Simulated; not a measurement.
A geometry from early in the relaxation of the (111) surface of NbAs in its 1x1 cell (cut with top plane As + Nb, bottom plane As + Nb), outermost plane spacing 0.20 Å in the ideal cut.

```xyz
36
Lattice="4.9126 0.0000 0.0000 2.4563 12.0054 0.0000 0.0000 0.0000 26.5000" Properties=species:S:1:pos:R:3 pbc="T T T"
As     6.1506     7.9141     7.9597
Nb     3.6764     8.8238     8.4266
As     2.4748     4.7724     8.5784
Nb     4.9110     5.8005     8.9407
As     1.2054     1.6393     9.1782
Nb     3.6737     2.6399     9.5440
As     4.9140    10.6109     9.7810
Nb     2.4825    11.4748    10.1103
As     3.6988     7.4325    10.4544
Nb     6.1347     8.3793    10.6119
As     4.8990     4.3028    11.0405
Nb     2.4493     5.2372    11.2122
As     3.6959     1.1675    11.6442
Nb     1.2354     2.1166    11.8173
As     2.4465    10.0512    12.2613
Nb     4.8973    10.9894    12.4190
As     6.1404     6.9281    12.8575
Nb     3.6921     7.8748    13.0514
As     2.4577     3.7967    13.4583
Nb     4.9101     4.7463    13.6517
As     1.2192     0.6747    14.0562
Nb     3.6752     1.5925    14.2774
As     4.9220     9.5559    14.6471
Nb     2.4563    10.4863    14.8804
As     3.6747     6.4246    15.2559
Nb     6.1406     7.3765    15.4878
As     4.9238     3.2958    15.8540
Nb     2.4524     4.2529    16.0952
As     3.6831     0.1786    16.5492
Nb     1.2390     1.1454    16.6076
As     2.4795     9.0618    17.1468
Nb     4.9021     9.9542    17.0922
As     1.2053     5.9492    17.7462
Nb     3.7029     6.8270    17.7040
As     2.4684     2.7412    18.3372
Nb     4.8948     3.7527    18.2644
```

Slab: 36 atoms, As18Nb18, 10.4 Å thick at the start (thin: gaps and levels are the slab's own); k 8x3x1, smearing 0.1 eV, dipole-corrected; one frame; no symmetry held; no spin, no spin-orbit, no U.

### Question
Which of the free atoms feel forces over three tenths of the largest in PBE, and what are they?

### Answer


| atom | Fx (eV/Å) | Fy | Fz |
|---|---|---|---|
| As9 | -0.08 | -0.12 | 0.71 |
| As27 | -0.01 | 0.02 | -0.66 |
| As33 | 0.05 | 0.18 | 0.57 |
| As31 | 0.00 | 0.08 | 0.55 |
| As29 | 0.08 | 0.08 | 0.51 |
| As7 | 0.18 | 0.36 | -0.31 |
| As23 | 0.04 | -0.03 | -0.49 |
| As25 | 0.03 | -0.05 | -0.50 |
| Nb36 | -0.14 | -0.21 | 0.05 |
| As5 | -0.20 | -0.08 | -0.13 |
| Nb8 | 0.04 | 0.03 | 0.24 |
| As15 | -0.04 | -0.14 | 0.19 |
| Nb34 | 0.03 | -0.05 | -0.23 |
| Nb32 | 0.02 | 0.00 | -0.22 |
| As35 | -0.12 | -0.08 | 0.17 |
